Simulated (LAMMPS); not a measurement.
Consider a twist boundary about [110] in Ta (bcc), boundary plane (110), in-plane axes [1-12] of one grain along [-112] of the other (0 K).

Method: machine-learned potential (static), pair style snap, file Ta06A.snap; code LAMMPS.

```json
{
  "boundary energy (lowest found)": "0.501 J/m²",
  "excess_volume": "0.03 Å",
  "Σ": "3",
  "rotation_about_the_axis": "70.53 °",
  "disorientation (full cubic symmetry)": "60.00 °",
  "largest_excess_energy_of_an_atom": "0.30 eV",
  "lattice constant at 0 K": "3.316 Å",
  "cost": "very roughly 7 core-minutes"
}
```

Potential: file Ta06A.snap of the LAMMPS distribution; its header cites Thompson, Swiler, Trott, Foiles and Tucker, arxiv.org, 1409.3880 (2014).
